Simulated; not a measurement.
The reference is Si in the diamond structure (space group Fd-3m, No. 227; a = 5.4338 Å).

Perturbation: full substitution Si → C, then cell and atoms are relaxed.

Levels (PAW): PBEsol (420 eV, no spin-orbit coupling); r2SCAN (500 eV, no SOC); HSE06 (420 eV, no spin-orbit coupling).

At the geometry relaxed with PBEsol, these levels gave the following band gaps, in shuffled order: (a) 4.03 eV, (b) 5.31 eV, (c) 4.38 eV.

Question: Match each gap to its level.

Answer: (a) PBEsol; (b) HSE06; (c) r2SCAN.

Single points use the geometry relaxed with PBEsol. HSE06 gaps are upper bounds (no full band path). No phonon test of stability was made.
